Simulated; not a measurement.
A stack in vacuum: CaF2-ML (1×1) on GaS (1×1), started at parallel, shifted by (1/3,2/3) (facing atoms over hollows or bridges; CaF2-ML a predicted or substrate-bound sheet, here free; layers strained to one cell).

Values marked by level come from PBE+D3(BJ) (plane waves to 420 eV, PAW); PBE+D3(BJ) with spin-orbit coupling (plane waves to 420 eV, PAW); HSE06 (plane waves to 420 eV, PAW). Geometries and values that name no level are of the first. Values not marked SOC have no spin–orbit coupling; PBE gaps are too small against experiment. Its k-point mesh 9×9×1, Fermi–Dirac width 0.01 eV. HSE06 ran on meshes of its own (9×9×1); its edges and gaps are taken over the mesh and over extra points off it, mostly where PBE has its edges. A dipole correction is on.

Q: Predict its spacing, binding, gap and band alignment.

A: 
- gap between facing atomic planes: 2.71 Å
- step of the vacuum level across the stack (top less bottom): +0.02 eV
- interaction energy of the frozen layers: -16.0 meV/Å²
- interaction energy without the D3 term at this geometry: +2.4 meV/Å²
- PBE gap over the mesh and listed points off it: 2.52 eV, indirect (lowest direct gap 2.68 eV)
- valence and conduction edges under the vacuum level of the lower face: 6.26 and 3.74 eV
- HSE06 gap at the same geometry: 3.28 eV
- PBE+SOC gap at the same geometry: 2.51 eV
- valence and conduction offsets, upper less lower, from the shift of the potential inside the sheets: -2.58 and +2.01 eV
- pair of offsets from the separate layers' vacuum levels: -2.53 and +2.07 eV
- alignment: type I (straddling)
